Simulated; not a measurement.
BP (F-43m), PBEsol, rigid bands: N_v = 3.70e19 cm⁻³ at 300 K and a hole conductivity mass of 0.386 mₑ.

Task: For 1e17 holes per cm³ at 300 K, place the Fermi level, estimate the Seebeck coefficient of a parabolic band with constant τ, and give mobility and conductivity for τ = 5 fs.

Result: The level lies k_BT ln(N_v/p) = 0.153 eV above the valence-band maximum. S ≈ +(k_B/e)[ln(N_v/p) + 5/2] = 725 μV/K, against 722 μV/K from the full bands (mean over directions). μ = eτ/m = 22.8 cm²/(V·s) and σ = peμ = 0.365 S/cm. τ is assumed, not computed.

Band transport and this doping are assumed; polarons and phonon drag are left out. Spin-orbit coupling is left out; where it splits the top of the valence band, N_v and the p-type Seebeck coefficient come out somewhat high without it.
